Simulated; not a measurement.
Defect: interstitial Be in 3C silicon carbide, charge state +2. These are PBE, PAW (plane waves to 420 eV) values and carry that method's errors.

64-site cell at the relaxed PBE lattice, a 2×2×2 k-point mesh shifted by half a step, smearing 0.01 eV, spin-restricted, no finite-size correction. No zero-point or tunnelling terms. The charge state is imposed; whether it is stable for some Fermi level was not computed. Sites that were not tried may lie lower.

Barriers: single points on a 3×3×3 k-point mesh shifted by half a step at the bands' geometries.

The step: Be moves alone to another site; the atom moves 3.10 Å along (0.00, 0.50, 0.50) of the unit cell; the moving atom starts with neighbours 4 C at 1.84; 6 Si at 2.30 Å and ends with 4 C at 1.84; 6 Si at 2.30 Å.

Estimate the migration barrier of this step that PBE, PAW returns for this input.

2.45 eV, the same both ways. At the saddle the moving atom has neighbours C at 2.02, 2 C at 2.04, 2 C at 2.25, C at 2.27; 2 Si at 2.04, Si at 2.05, Si at 2.17 Å. The program found a first-order saddle point.
